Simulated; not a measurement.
**Rock-salt TbN**

Computed with RPBE (PAW).

Settings: plane-wave cutoff 520 eV, spin-polarised with parallel moments, scalar-relativistic PAW data made under PBE.

Cell: relaxed at this level.

| Quantity | Result |
|---|---|
| equilibrium volume per atom | 15.12 Å³/atom |
| lattice constant a | 4.946 Å |

Measured, for comparison: equilibrium volume per atom 14.90 Å³/atom (temperature not stated, no zero-point or thermal correction; as tabulated in Natali et al. (2013), arXiv:1208.2410). Computed (rounded) less measured: equilibrium volume per atom +1.5 %.

Note: the magnetic order was assumed, not searched for or taken from measurement; the 4f shell is treated without U or exact exchange, so its levels and filling can be wrong.

Spin–orbit coupling is not included.

Computed values are for the static lattice.

The program is a code for electronic structure.
